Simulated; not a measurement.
BeS, response to strain

The reference is BeS in the zinc blende structure (space group F-43m, No. 216; a = 4.876 Å). Axes: x, y, z lie along the cube axes.

Strains are applied to the cell and any free atomic positions relax; under biaxial strain the out-of-plane vector relaxes too.

The values are results of PBE, spin-orbit coupling left out, not measurements.

```tsv
biaxial strain, plane normal [111], relaxed out of plane (%)	band gap (eV)
-2.5	2.93
-2.08	2.97
-1.67	3.01
-1.25	?
-0.83	3.08
-0.42	3.12
0	3.15
```

Fit E_g = E₀ + Dε (ε in %) to the rows shown and predict the withheld row.

Least squares on the printed values gives E₀ = 3.15 eV, D = 88.3 meV per % of strain (largest residual 0.00 eV); this predicts 3.04 eV, and the run gives 3.05 eV, in agreement.

Whether these cells are dynamically stable was not tested.
